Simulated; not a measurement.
The parent structure is AlAs in the zinc blende structure (space group F-43m, No. 216; a = 5.674 Å). Axes: x, y, z lie along the cube axes.

The values are results of Kohn–Sham DFT with the PBEsol functional, run with PAW and 420 eV plane waves, no spin-orbit coupling, earlier PAW set, not measurements.

A first run, uniaxial strain ε_yy = +0.55 %, gives secant values C11 ≈ 110 GPa and C12 ≈ 53 GPa from its stress. A second run applies isotropic strain −2.97 %.

Task: What does linear elasticity predict for the bulk modulus −ΔP/(ΔV/V₀) in the second run, and what does the run give?

Result: Linear elasticity: (C11 + 2 C12)/3 = 72 GPa. The run gives 91 GPa; any difference comes from nonlinear terms at these strains and numerical noise.

No phonon test of stability was made.
